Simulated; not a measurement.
# Thickness series in MoS2

Base system: MoS2 in the 2H-MoS2 type structure (space group P6_3/mmc, No. 194; a = 3.109 Å, c = 11.709 Å; layered, stacked along the Cartesian z axis).

Free-standing slabs (3 atom(s) a layer) normal to the stacking axis with 15 Å of vacuum; in-plane cell relaxed.

Computed with PBEsol-D3(BJ) (PAW, no spin-orbit coupling).

Notes on the quantities. excess energy per area of both faces: slab less bulk energy over the cell's area: twice a surface energy.

```json
[
 {"case": "base", "band gap": "0.52 eV", "in-plane lattice parameter a": "3.109 Å", "excess energy per area of both faces": "–"},
 {"case": "1 layer", "band gap": "1.90 eV", "in-plane lattice parameter a": "3.117 Å", "excess energy per area of both faces": "0.84 J/m²"},
 {"case": "2 layers", "band gap": "1.02 eV", "in-plane lattice parameter a": "3.113 Å", "excess energy per area of both faces": "0.87 J/m²"},
 {"case": "3 layers", "band gap": "0.79 eV", "in-plane lattice parameter a": "3.112 Å", "excess energy per area of both faces": "0.88 J/m²"}
]
```

The excess energy carries the mismatch between the slab's and the bulk's meshes. Stability against distortions was not tested.
